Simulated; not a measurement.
The parent structure is V in the bcc (W type) structure (space group Im-3m, No. 229; a = 2.997 Å).

Structures relaxed with PBE (PAW, no spin-orbit coupling), earlier PAW set.

Base:

Simulated powder pattern, Mo Kα, λ = 0.71073 Å (kinematic, ideal powder, no thermal factors, no anomalous dispersion; the 10 strongest lines at most, above 2 %, up to 2θ = 40°):

```
2θ (°)  I/Imax (%)    hkl
------  ----------  -----
19.30          100  (110)
27.43           16  (200)
33.76           31  (211)
39.19          9.0  (220)
```

One thing is altered: a fraction x = 0.5 of the V sites is given to Sc, ordered in a cell of 4 atoms (starting symmetry Fd-3m) and fully relaxed.

Starting cell:

```
CELL_PARAMETERS angstrom
     -3.37184    -3.37184     0.00000
     -3.37184     0.00000    -3.37184
      0.00000    -3.37184    -3.37184
ATOMIC_POSITIONS crystal
  Sc 0.00000 0.00000 0.00000
  V  0.25000 0.25000 0.25000
  V  0.50000 0.50000 0.50000
  Sc 0.75000 0.75000 0.75000
```

After the change:

Simulated powder pattern, Mo Kα, λ = 0.71073 Å (kinematic, ideal powder, no thermal factors, no anomalous dispersion; the 10 strongest lines at most, above 2 %, up to 2θ = 40°):

```
2θ (°)  I/Imax (%)    hkl
------  ----------  -----
17.58          100  (220)
24.96           17  (400)
30.69           34  (422)
35.59          9.8  (440)
39.96           13  (620)
```

The indices refer to each structure's own conventional cell; one index is shown for lines that coincide. The space group is now Fd-3m (No. 227).

These are small ordered cells, not random alloys; other orderings at the same x differ. No phonon test of stability was made. Starting moments died away, wholly or in part, for x(Sc) = 0.5, 4 atoms, Fd-3m and the base; another magnetic solution may exist. The final runs are not spin-polarised.
